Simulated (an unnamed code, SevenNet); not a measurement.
## SrO₂ (I4/mmm, No. 139; structure not from a measured cell): properties by level of theory

| level (code) | lattice parameter a (Å) | lattice parameter c (Å) |
|---|---|---|
| SevenNet-l3i5 (SevenNet) | … | … |
| PBE (unnamed code) | 3.564 | … |
| PBEsol (unnamed code) | … | 6.614 |
| PBE-D4 (unnamed code) | 3.544 | … |

Problem. Some entries are withheld; supply them.

Solution. 
- SevenNet-l3i5 (SevenNet), lattice parameter a (Å): 3.579
- SevenNet-l3i5 (SevenNet), lattice parameter c (Å): 6.754
- PBE (unnamed code), lattice parameter c (Å): 6.814
- PBEsol (unnamed code), lattice parameter a (Å): 3.514
- PBE-D4 (unnamed code), lattice parameter c (Å): 6.725

Caveats: the relaxation could not lower the start's symmetry, so the cell can be a saddle point above a distorted one (SevenNet-l3i5, PBE, PBEsol, PBE-D4). The unnamed code's density-functional and Hartree–Fock values are scalar-relativistic unless marked +SOC, with PAW data made under PBE.

Computed values are for the static lattice.
